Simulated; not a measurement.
Related cells compared by their size of the site moment on H.

Cell A: a slab of Al2O3 (corundum, R-3c) cut along (0001), 89 atoms, hexagonal cell of 9.62 Å (80.1 Å²), symmetry P1, 9.8 Å thick under 16 Å of vacuum, in-plane vectors held at the crystal's; planes from bottom to top: Al4O12 | Al8 | O12 | Al4 × 2 | O12 | Al8 | H8O12 | H4 | H, its two faces unlike (dipole correction applied); added, foreign or displaced atoms, above the top plane and within the planes: four times Al bound to 3 O at 1.70 Å; 12 times H bound to 1 O at 0.97 Å; H with no bond to the solid, its nearest Al 4.02 Å away, with H and O of the surface hydroxyls nearer; spin state with PBE: net moment 1.0 μB a cell, k-point mesh 3×3×1.
```
CELL_PARAMETERS angstrom
      9.61749     0.00000     0.00000
     -4.80874     8.32899     0.00000
      0.00000     0.00000    25.42167
ATOMIC_POSITIONS crystal
  O  0.16476 0.00170 0.60592
  O  0.48761 0.17448 0.60593
  O  0.31348 0.30720 0.60657
  Al 0.16284 0.33303 0.57111
  Al 0.32873 0.16529 0.55720
  O  0.31572 0.48682 0.52093
  O  0.00817 0.33395 0.52094
  O  0.16181 0.17792 0.52072
  Al 0.99504 0.99932 0.48690
  Al 0.16135 0.33249 0.46850
  O  0.15013 0.99851 0.43373
  O  0.99545 0.15514 0.43390
  O  0.33900 0.34423 0.43386
  Al 0.32815 0.16597 0.39380
  Al 0.99483 0.99931 0.38311
  O  0.48221 0.32769 0.34855
  O  0.16642 0.15845 0.34859
  O  0.33587 0.01195 0.34854
  Al 0.16152 0.33276 0.34436
  H  0.22050 0.03280 0.63941
  H  0.51265 0.08822 0.60759
  H  0.41977 0.38349 0.61934
  O  0.16483 0.50181 0.60591
  O  0.48773 0.67438 0.60592
  O  0.31359 0.80723 0.60658
  Al 0.16287 0.83296 0.57111
  Al 0.32878 0.66530 0.55720
  O  0.31573 0.98682 0.52094
  O  0.00818 0.83393 0.52092
  O  0.16185 0.67794 0.52071
  Al 0.99505 0.49931 0.48690
  Al 0.16137 0.83250 0.46850
  O  0.15012 0.49850 0.43373
  O  0.99545 0.65514 0.43389
  O  0.33902 0.84424 0.43387
  Al 0.32815 0.66597 0.39380
  Al 0.99483 0.49931 0.38311
  O  0.48222 0.82770 0.34855
  O  0.16643 0.65846 0.34859
  O  0.33587 0.51195 0.34853
  Al 0.16152 0.83276 0.34436
  H  0.22047 0.53294 0.63941
  H  0.51281 0.58813 0.60748
  H  0.42003 0.88360 0.61923
  O  0.66475 0.00169 0.60592
  O  0.98766 0.17457 0.60593
  O  0.81343 0.30719 0.60658
  Al 0.66280 0.33299 0.57112
  Al 0.82875 0.16531 0.55722
  O  0.81571 0.48680 0.52092
  O  0.50816 0.33392 0.52094
  O  0.66181 0.17792 0.52072
  Al 0.49503 0.99930 0.48691
  Al 0.66138 0.33248 0.46850
  O  0.65013 0.99851 0.43373
  O  0.49544 0.15514 0.43390
  O  0.83901 0.34422 0.43386
  Al 0.82814 0.16597 0.39380
  Al 0.49482 0.99930 0.38312
  O  0.98222 0.32770 0.34855
  O  0.66642 0.15845 0.34859
  O  0.83588 0.01195 0.34853
  Al 0.66152 0.33276 0.34437
  H  0.72019 0.03263 0.63947
  H  0.01279 0.08839 0.60765
  H  0.91977 0.38348 0.61931
  O  0.66484 0.50181 0.60592
  O  0.98768 0.67438 0.60590
  O  0.81367 0.80727 0.60655
  Al 0.66289 0.83298 0.57110
  Al 0.82880 0.66529 0.55717
  O  0.81573 0.98684 0.52093
  O  0.50818 0.83392 0.52094
  O  0.66182 0.67792 0.52070
  Al 0.49503 0.49928 0.48689
  Al 0.66136 0.83249 0.46849
  O  0.65012 0.49848 0.43372
  O  0.49544 0.65514 0.43389
  O  0.83900 0.84424 0.43386
  Al 0.82814 0.66596 0.39379
  Al 0.49482 0.49930 0.38311
  O  0.98222 0.82770 0.34855
  O  0.66642 0.65845 0.34859
  O  0.83588 0.51196 0.34853
  Al 0.66152 0.83276 0.34436
  H  0.72071 0.53302 0.63938
  H  0.01277 0.58813 0.60749
  H  0.92024 0.88379 0.61906
  H  0.69555 0.83615 0.72898
```

Cell B: a slab of Al2O3 (corundum, R-3c) cut along (0001), 81 atoms, hexagonal cell of 9.62 Å (80.1 Å²), symmetry P3, 8.9 Å thick under 17 Å of vacuum, in-plane vectors held at the crystal's; planes from bottom to top: Al4O12 | Al8 | O12 | Al8 | O12 | Al8 | Al4O12 | H, its two faces unlike (dipole correction applied); added, foreign or displaced atoms, above the top plane and within the planes: seven times Al bound to 3 O at 1.70 Å; H bound to 1 Al at 1.67 Å; spin state with PBE: net moment 1.0 μB a cell, k-point mesh 3×3×1.
```
CELL_PARAMETERS angstrom
      9.61749     0.00000     0.00000
     -4.80874     8.32899     0.00000
      0.00000     0.00000    25.87729
ATOMIC_POSITIONS crystal
  Al 0.00020 0.00032 0.59917
  O  0.17998 0.00612 0.59541
  O  0.49470 0.17401 0.59542
  O  0.33119 0.32631 0.59279
  Al 0.16759 0.33451 0.56171
  Al 0.33444 0.16805 0.55066
  O  0.32098 0.48862 0.51066
  O  0.01103 0.33449 0.51169
  O  0.16545 0.17705 0.51155
  Al 0.00003 0.99989 0.47668
  Al 0.16621 0.33295 0.46065
  O  0.15513 0.99862 0.42574
  O  0.00120 0.15635 0.42564
  O  0.34333 0.34451 0.42582
  Al 0.33329 0.16664 0.38665
  Al 0.00010 0.00007 0.37542
  O  0.48718 0.32836 0.34226
  O  0.17189 0.15902 0.34195
  O  0.34097 0.01283 0.34198
  Al 0.16694 0.33343 0.33857
  Al 0.99968 0.49988 0.59917
  O  0.17932 0.50530 0.59542
  O  0.49512 0.66881 0.59279
  O  0.32615 0.82002 0.59541
  Al 0.16667 0.83333 0.56206
  Al 0.33361 0.66556 0.55066
  O  0.32309 0.98838 0.51173
  O  0.01162 0.83471 0.51173
  O  0.16529 0.67691 0.51173
  Al 0.00011 0.50014 0.47668
  Al 0.16667 0.83333 0.46094
  O  0.15484 0.49852 0.42566
  O  0.00138 0.65651 0.42574
  O  0.34349 0.84487 0.42574
  Al 0.33335 0.66671 0.38665
  Al 0.99993 0.50004 0.37542
  O  0.48713 0.82811 0.34195
  O  0.17186 0.65903 0.34198
  O  0.34119 0.51282 0.34226
  Al 0.16667 0.83333 0.33855
  Al 0.50012 0.99980 0.59917
  O  0.67924 0.00418 0.59540
  O  0.99582 0.17506 0.59540
  O  0.82494 0.32076 0.59540
  Al 0.66549 0.33308 0.56171
  Al 0.83333 0.16667 0.55082
  O  0.82295 0.48840 0.51155
  O  0.51138 0.33236 0.51066
  O  0.66551 0.17654 0.51169
  Al 0.49986 0.99997 0.47668
  Al 0.66705 0.33326 0.46065
  O  0.65515 0.99880 0.42564
  O  0.50148 0.15632 0.42566
  O  0.84365 0.34485 0.42564
  Al 0.83333 0.16667 0.38653
  Al 0.49996 0.99990 0.37542
  O  0.98733 0.32814 0.34196
  O  0.67186 0.15919 0.34196
  O  0.84081 0.01267 0.34196
  Al 0.66657 0.33351 0.33857
  Al 0.50000 0.50000 0.61614
  O  0.67369 0.50488 0.59279
  O  0.99388 0.67385 0.59541
  O  0.82599 0.82068 0.59542
  Al 0.66692 0.83241 0.56171
  Al 0.83195 0.66639 0.55066
  O  0.82346 0.98897 0.51169
  O  0.51160 0.83455 0.51155
  O  0.66764 0.67902 0.51066
  Al 0.50000 0.50000 0.47802
  Al 0.66674 0.83379 0.46065
  O  0.65549 0.49882 0.42582
  O  0.50118 0.65667 0.42582
  O  0.84368 0.84516 0.42566
  Al 0.83336 0.66665 0.38665
  Al 0.50000 0.50000 0.37616
  O  0.98717 0.82814 0.34198
  O  0.67164 0.65881 0.34226
  O  0.84098 0.51287 0.34195
  Al 0.66649 0.83306 0.33857
  H  0.50000 0.50000 0.68058
```

Cell C: a slab of Al2O3 (corundum, R-3c) cut along (0001), 81 atoms, hexagonal cell of 9.62 Å (80.1 Å²), symmetry P1, 7.5 Å thick under 17 Å of vacuum, in-plane vectors held at the crystal's; planes from bottom to top: Al4O12 | Al8 | O12 | Al8 | O12 | Al8 | Al3O12 | AlH, its two faces unlike (dipole correction applied); no Al missing, but one surface Al lifted outward off its site; added, foreign or displaced atoms, within the planes: six times Al bound to 3 O at 1.70 Å; Al bound to 3 O at 1.72–1.74 Å; H bound to 1 O at 0.98 Å; spin state with PBE: net moment 1.0 μB a cell, k-point mesh 3×3×1.
```xyz
81
Lattice="9.6175 0.0000 0.0000 -4.8087 8.3290 0.0000 0.0000 0.0000 24.3032" Properties=species:S:1:pos:R:3 pbc="T T T"
Al    -0.0091     0.0017    15.5318
O      1.6907     0.0345    15.4120
O      3.9320     1.4212    15.4168
O      1.6333     2.7001    15.3818
Al     0.0483     2.7839    14.5578
Al     2.4028     1.4065    14.2849
O      0.7375     4.0583    13.1926
O     -1.5537     2.8320    13.2819
O      0.7343     1.4888    13.2364
Al    -0.0112     0.0308    12.3262
Al     0.0176     2.8005    11.9250
O      1.4915     0.0030    11.0051
O     -0.7467     1.3271    11.0231
O      1.6597     2.8720    11.0186
Al     2.4014     1.3930     9.9990
Al     0.0004     0.0032     9.7103
O      3.1029     2.7394     8.8492
O      0.8846     1.3283     8.8425
O      3.2177     0.1104     8.8458
Al     0.0020     2.7815     8.7482
Al    -2.3744     4.1409    15.0636
O     -0.6875     4.2025    15.3905
O      1.5534     5.5543    15.3741
O     -0.8094     6.8182    15.4095
Al    -2.4014     6.9377    14.5596
Al     0.0495     5.5220    14.2779
O     -1.6544     8.2196    13.2426
O     -3.8986     6.9723    13.2019
O     -1.6873     5.5900    13.2751
Al    -2.4102     4.1672    12.2571
Al    -2.4185     6.9621    11.9216
O     -0.9177     4.1529    10.9978
O     -3.1441     5.4735    11.0050
O     -0.7670     7.0282    11.0265
Al     0.0015     5.5582    10.0034
Al    -2.4047     4.1691     9.6729
O      0.6986     6.9034     8.8531
O     -1.5152     5.4983     8.8324
O      0.8139     4.2740     8.8579
Al    -2.4053     6.9484     8.7381
Al     4.8210    -0.0289    15.5591
O      6.5192     0.0140    15.4155
O      8.7333     1.4530    15.3951
O      6.3747     2.6777    15.3749
Al     4.7929     2.7267    14.5168
Al     7.2052     1.3649    14.2696
O      5.5737     4.0793    13.2549
O      3.3485     2.7909    13.2547
O      5.5470     1.4617    13.2216
Al     4.8055    -0.0205    12.3459
Al     4.7992     2.7545    11.9082
O      6.3051    -0.0117    11.0115
O      4.0612     1.2919    11.0126
O      6.4468     2.8790    11.0027
Al     7.2118     1.3912     9.9975
Al     4.8056     0.0056     9.7209
O      7.9168     2.7335     8.8302
O      5.6916     1.3321     8.8499
O      8.0240     0.1113     8.8497
Al     4.8010     2.7807     8.7422
Al     2.2261     4.1465    16.2009
O      4.0493     4.1898    15.5028
O      6.2875     5.5674    15.3453
O      4.0185     6.8172    15.3905
Al     2.4070     6.8902    14.5563
Al     4.8143     5.6114    14.1439
O      3.1617     8.2335    13.2391
O      0.9148     6.9345    13.2396
O      3.1732     5.6495    13.2152
Al     2.4077     4.1621    12.3842
Al     2.4074     6.9447    11.9273
O      3.9140     4.1524    11.0212
O      1.6679     5.4732    11.0152
O      4.0482     7.0498    11.0029
Al     4.8050     5.5555     9.9960
Al     2.4045     4.1668     9.7397
O      5.5128     6.9007     8.8413
O      3.2904     5.4884     8.8548
O      5.6179     4.2752     8.8299
Al     2.4021     6.9418     8.7876
H      4.6349     4.4501    16.2425
```

All numbers come from an electronic-structure code, plane waves with PAW, the program's default PAW set, cutoff 420 eV, 500 eV for r2SCAN. The structures are at rest with PBE, within the held lattices; other levels are single points on them. HSE06 runs on coarser k-point meshes. Neutral cells; Fermi-Dirac smearing of at most 0.05 eV in the solids, energies taken to zero width. The lattices are those relaxed with PBE, so at other levels the solids can be strained, which adds to the spread. Larger cells are relaxed from a start prepared with the learned potential CHGNet, on a coarser mesh till forces fall under 0.03 eV/Å, which some starts already meet. The structures are the rest points that the relaxations reached, not proven lowest. No search over spin orders was made beyond those shown. Values are for these cell sizes. A dispersion term ran beside these levels; it doesn't touch the electrons. Spin density integrated in a sphere around each atom; mean over the atoms, with the range where they differ.

Values (μB):

```
system                  PBE               r2SCAN                HSE06
------  -------------------  -------------------  -------------------
A       0.07 (0.00 to 0.85)  0.07 (0.00 to 0.86)  0.07 (0.00 to 0.86)
B                      0.20                 0.24                 0.28
C                      0.00                 0.00                 0.00
```

The mean over 13 H atoms hides that the unbound H in A carries the largest single moment at every level. By the means, with PBE the value is lowest for C and highest for B. With r2SCAN the value is lowest for C and highest for B. With HSE06 the value is lowest for C and highest for B.
